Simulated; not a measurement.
**Carrier properties of Mg₂Si under load (space group R-3m)**

Here is the system:

```yaml
crystal:
  lattice:
    - [-0.02064, 3.15280, 3.15280]
    - [3.15280, -0.02064, 3.15280]
    - [3.15280, 3.15280, -0.02064]
  atoms:
    - { symbol: Mg, position: [0.25029, 0.25029, 0.25029] }
    - { symbol: Mg, position: [0.74971, 0.74971, 0.74971] }
    - { symbol: Si, position: [0.00000, 0.00000, 0.00000] }
```

Level of theory: r2SCAN with spin-orbit coupling, rigid bands (plane waves, PAW). Condition of this run: uniaxial stress along [111] of 1 GPa (compression positive) (the target of the relaxation). Geometry: cell and atoms relaxed with r2SCAN, then loaded as said.

The band gap comes out as 0.39 eV and the electron conductivity mass (300 K, dilute) is 0.28 mₑ. The hole conductivity mass (300 K, dilute) is 0.40 mₑ and the effective density of states N_c (300 K) is 1.2e19 cm⁻³. The effective density of states N_v (300 K) is 2.1e19 cm⁻³. The density-of-states mass, electrons comes out as 0.63 mₑ and the density-of-states mass, holes is 0.89 mₑ. The Seebeck coefficient, n-type 1e19 cm⁻³, 300 K comes out as -241 μV/K and the Seebeck coefficient, p-type 1e19 cm⁻³, 300 K is 355 μV/K. The best p-type power factor at 300 K for τ = 10 fs (best axis; densities from 1e16 to 1e21 cm⁻³ tried, whether or not they can be reached) is 21 μW/(cm·K²) at 3e20 cm⁻³.

Rigid bands; masses and Seebeck coefficients take one relaxation time τ for all states and one kind of carrier; polarons and phonon drag are left out.
